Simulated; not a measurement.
# Au: stress against strain

Au (fcc, Fm-3m, 17.541 Å³/atom and stress up to 0.01 GPa in the relaxed cell) under an equal strain ε in the (001) plane with the normal axis free, as in a coherent film. r2SCAN in a plane-wave DFT program (PAW, default set), 500 eV, 27×27×27 Γ-centred mesh, Fermi-Dirac smearing 0.10 eV. Stress is positive for a compressed cell.

Here s stands for strain and y for stress xx.

```
strain (%)  stress xx (GPa)
----------  ---------------
-3.00                     ?
-1.50                  0.97
-1.00                  0.55
-0.50                  0.24
0.00                   0.00
0.50                  -0.20
1.00                  -0.38
1.50                  -0.57
```

### Question
Fit y against s with a straight line, and predict the withheld value at s = -3.00.

### Answer
Means: s 0, y 0.087. About the means, the sum of products is -3.4600 and the sum of squares of s is 7.0000; the slope is their ratio. Least squares gives y = 0.087 - 0.4943·s. Residuals (row less fit): 0.142, -0.031, -0.094, -0.087, -0.040, 0.027, 0.084; standard error 0.097 (degrees of freedom: 5). The slope gives the biaxial elastic modulus of this plane = about 49 GPa. At the withheld row, y = 0.087 - 0.4943 × (-3.0) = 1.570 GPa. The calculation gives 2.90 GPa, 1.330 GPa above the prediction (38.3 % of the range of y in the table). The row lies outside the fitted rows, so this is an extrapolation. From the scatter of the fitted rows alone, a prediction at this place has a standard error of 0.151 GPa, so the miss is 8.8 times that.

A polynomial of degree 2 through the 12 other runs of the series gives 2.59 there, so most of the miss is curvature that the fit leaves out. In a metal these values are sensitive to mesh and smearing; energies are taken to zero smearing, stresses follow the free energy. Spin-orbit coupling is left out, which can shift these values for the heavy elements here. Rows are the converged runs of the series near zero and its far end; series whose fitted rows scatter by over a few per cent of the range, as at a crossing or softening among them, aren't shown in this form, nor equations of state whose B0' disagrees with the runs' pressures. Most that stay on the fit to the last digits aren't either.
